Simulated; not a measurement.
By hand: formation energy of the neutral 3 Si_i in Si (diamond, Fd-3m)

This concerns the formation energy of the neutral 3 Si_i in Si (diamond, Fd-3m). Reaction: 219 Si (diamond) → cell A.

A: a supercell of 216 sites of Si (diamond, Fd-3m) with three times Si off the lattice sites (4 Si at 2.21–2.31 Å); the closest two of these centres are 2.3 Å apart, the farthest 2.3 Å; spin state with PBE: run without spin.

The program with PAW potentials; structures come from PBE relaxations, nuclei static, no net charge. The program runs with its default PAW set. Other levels take these structures. The lattices are those relaxed with PBE, so at other levels the solids can be strained. Larger cells are relaxed from a start prepared with the learned potential CHGNet till forces fall under 0.03 eV/Å, which some starts already meet. A dispersion term (D3(BJ), or D4 for r2SCAN) was computed beside these levels and is taken off wherever the name lacks it. The PAW files were made for PBE and serve at the other functionals too. Space groups of crystals are read within 0.01 Å. Mesh and cell size may move defect energies by 0.1 eV or more. Cell A has symmetry R3m within 0.02 Å and got no random move, so less symmetric positions, which may lie lower, weren't tried.

Total energies of the cells in eV, at zero smearing width. They compare only within one column; the weights balance every element.

```json
[
 {"cell": "A: Si:3 Si_i", "atoms": "219", "weight": "+1", "r2SCAN": "-139945.04556"},
 {"cell": "Si (diamond)", "atoms": "216", "weight": "−73/72", "r2SCAN": "-138035.24749"}
]
```

r2SCAN: (-139945.04556) − 73/72 × (-138035.24749) = 7.358 eV.
